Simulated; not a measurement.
Consider a 20-atom cell of Bi2(S,Se)3 started in the stibnite structure, site fractions S 0.250, Se 0.750, short-range order 0.00 in the first shell of the mixed sites (0 is random, a negative value favours unlike neighbours), space group Pm at the end. Its start:

```xyz
20
Lattice="0.0000 4.1035 0.0000 0.0000 0.0000 11.4982 12.0756 0.0000 0.0000" Properties=species:S:1:pos:R:3 pbc="T T T"
Bi     1.6944     3.0776     0.4380
Bi    10.3811     1.0259    11.0603
Bi     4.3433     1.0259     6.1871
Bi     7.7322     3.0776     5.3112
Bi     0.4083     1.0259     3.7897
Bi    11.6673     3.0776     7.7085
Bi     5.6295     3.0776     9.5388
Bi     6.4461     1.0259     1.9594
Se    11.4519     3.0776     1.4664
Se     0.6237     1.0259    10.0319
Se     6.6615     1.0259     7.2155
Se     5.4141     3.0776     4.2827
Se     2.4795     1.0259     2.2088
S      9.5961     3.0776     9.2894
S      3.5583     3.0776     7.9579
Se     8.5173     1.0259     3.5403
Se     7.5756     3.0776     0.6221
S      4.5000     1.0259    10.8762
Se    10.5377     1.0259     6.3712
Se     1.5378     3.0776     5.1271
```

Levels used, each named beside its values: PBE+D3(BJ) (plane waves to 420 eV, PAW); PBE+D3(BJ) with spin-orbit coupling (plane waves to 420 eV, PAW). Geometries and values that name no level are of the first. Values not marked SOC have no spin–orbit coupling. Its k-point mesh 6×2×2, Fermi–Dirac width 0.01 eV.

Task: Predict the alloy's volume, bond lengths and gap.

Result: The volume per atom comes out as 26.74 Å³. The Bi–Se bonds is 2.974 Å on average, from 2.756 to 3.222 (36), the Bi–S bonds is 2.770 Å on average, from 2.728 to 2.929 (9) and the check of the structure type is not passed: over a tenth of the atoms count other neighbours than the ideal type within 1.2 times their shortest bond (scaled by covalent radii), so no mixing enthalpy is given. The PBE gap over the mesh and a search of the zone is 0.99 eV. The PBE+SOC gap over the mesh and listed points off it comes out as 0.66 eV.
